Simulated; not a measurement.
Smallest direct gap on the k points sampled of AlN (Fm-3m, No. 225, 2 atoms in the cell; start mp-1330; another space group than a measured phase of this formula) at several levels of theory

No measured value is used here.

```
level (code)             value (eV)
--------------------  -------------
LDA                   5.74
PBEsol                   ?
r²SCAN                   ?
HSE06                 7.19
r²SCAN0               8.43
G0W0@HSE06    8.12 ± 0.004
G0W0@PBEsol  7.48 ± 0.0010
```

Question: Some entries are withheld; supply them.

Answer: 
- PBEsol, value (eV): 5.64
- r²SCAN, value (eV): 6.45

At these levels the smallest gap is indirect and lower: LDA 4.46, PBEsol 4.55, r²SCAN 5.46, HSE06 6.03, r²SCAN0 7.34, G0W0@HSE06 7.11, G0W0@PBEsol 6.56 eV. Computed values are for a static lattice.  A ± on a computed value is a rough bar: the spread of its extrapolation, a floor set from checks against published values, or a statistical error. G0W0@HSE06: GW on a hybrid start was not checked against another program. Values are at the PBEsol cell. Cutoffs and k meshes differ between the levels. The program's density-functional and Hartree–Fock values are scalar-relativistic unless marked +SOC, with PAW data made under PBE.

A start named mp-… is a Materials Project structure, which need not be a measured phase.
